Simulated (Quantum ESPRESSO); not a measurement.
Quantum ESPRESSO run on InCuS₂ (I-42d, 8 atoms in the cell): self-consistent single point.

Method: PBE, PSlibrary PAW (PBE) pseudopotentials (plane waves; Quantum ESPRESSO 7.5).

The change in words: lattice scaled by 0.98. Reference geometry:
```yaml
crystal:
  lattice:
    - [-2.74805, 2.74805, 5.53861]
    - [2.74805, -2.74805, 5.53861]
    - [2.74805, 2.74805, -5.53861]
  atoms:
    - { symbol: In, position: [0.50000, 0.50000, 0.00000] }
    - { symbol: In, position: [0.25000, 0.75000, 0.50000] }
    - { symbol: Cu, position: [0.75000, 0.25000, 0.50000] }
    - { symbol: Cu, position: [0.00000, 0.00000, 0.00000] }
    - { symbol: S, position: [0.87500, 0.90380, 0.52880] }
    - { symbol: S, position: [0.09620, 0.62500, 0.97120] }
    - { symbol: S, position: [0.37500, 0.34620, 0.47120] }
    - { symbol: S, position: [0.65380, 0.12500, 0.02880] }
```

Reference input (self-consistent single point, DFT, PBE, plane waves, PSlibrary PAW (PBE) pseudopotentials): ecutwfc = 50 Ry; ecutrho = 300 Ry; occupations = smearing; smearing = gaussian; degauss = 0.0147 Ry; K_POINTS = automatic 5 5 5 0 0 0; conv_thr = 1e-10 Ry. This run's input differs from it in these lines:

```diff
@@ -26,5 +26,5 @@
 CELL_PARAMETERS {angstrom}
-  -2.748055000     2.748055000     5.538607000
-   2.748055000    -2.748055000     5.538607000
-   2.748055000     2.748055000    -5.538607000
+  -2.693094000     2.693094000     5.427835000
+   2.693094000    -2.693094000     5.427835000
+   2.693094000     2.693094000    -5.427835000
 ATOMIC_POSITIONS {crystal}
```

The program printed (abridged):

```
     Self-consistent Calculation

     iteration #  1     ecut=    50.00 Ry     beta= 0.70

---- Real-time Memory Report at c_bands before calling an iterative solver
           363 MiB given to the printing process from OS
           167 MiB allocation reported by mallinfo(arena+hblkhd)
------------------

     Threshold (ethr) on eigenvalues was too large:
     Diagonalizing with lowered threshold

---- Real-time Memory Report at c_bands before calling an iterative solver
           461 MiB given to the printing process from OS
           190 MiB allocation reported by mallinfo(arena+hblkhd)
------------------

   [... lines left out ...]

---- Real-time Memory Report at c_bands before calling an iterative solver
           478 MiB given to the printing process from OS
           207 MiB allocation reported by mallinfo(arena+hblkhd)
------------------

     total energy              =   -1513.14580618 Ry
     estimated scf accuracy    <          6.3E-09 Ry

     iteration # 11     ecut=    50.00 Ry     beta= 0.70

---- Real-time Memory Report at c_bands before calling an iterative solver
           478 MiB given to the printing process from OS
           207 MiB allocation reported by mallinfo(arena+hblkhd)
------------------
     End of self-consistent calculation

     the Fermi energy is     8.7907 ev

!    total energy              =   -1513.14580619 Ry
     estimated scf accuracy    <          5.2E-11 Ry
     smearing contrib. (-TS)   =      -0.00015054 Ry
     internal energy E=F+TS    =   -1513.14565564 Ry

      -> PAW hartree energy AE =     443.93702687 Ry
      -> PAW hartree energy PS =    -441.49608051 Ry
      -> PAW xc energy AE      =   -1109.76563558 Ry
      -> PAW xc energy PS      =     197.82214828 Ry
      -> total E_H with PAW    =     169.00061809 Ry
      -> total E_XC with PAW   =   -1114.63157609 Ry

     convergence has been achieved in  11 iterations

     Forces acting on atoms (cartesian axes, Ry/au):

     atom    1 type  1   force =     0.00000000    0.00000000    0.00000000
   [... lines left out ...]

     Total force =     0.027210     Total SCF correction =     0.000009

          total   stress  (Ry/bohr**3)                   (kbar)     P=       83.63
   0.00057039   0.00000000   0.00000000           83.91        0.00        0.00
  -0.00000000   0.00057039   0.00000000           -0.00       83.91        0.00
  -0.00000000   0.00000000   0.00056468           -0.00        0.00       83.07

   JOB DONE.
```

The run converged in 11 iterations. Against the reference run the free energy goes up by 47.3 meV/atom, the pressure goes from 2.68 to 8.36 GPa and the largest force goes from 0.186 to 0.350 eV/Å.

The starting cell comes from a database of computed structures (which also holds hypothetical and non-ambient phases and stackings), without a prior relaxation at this level. Its lattice was rescaled by a random factor within 2.5 % of one. For this run, on top of that: lattice scaled by 0.98. Spin polarisation is off. With a pressure of about 8 GPa the cell is away from its equilibrium volume at this level. The run gives no clean gap (levels at the Fermi energy touch, overlap or are partly filled at this smearing), which alone does not show that the compound is a metal.

Cost on one core of a shared machine: roughly 3 min.
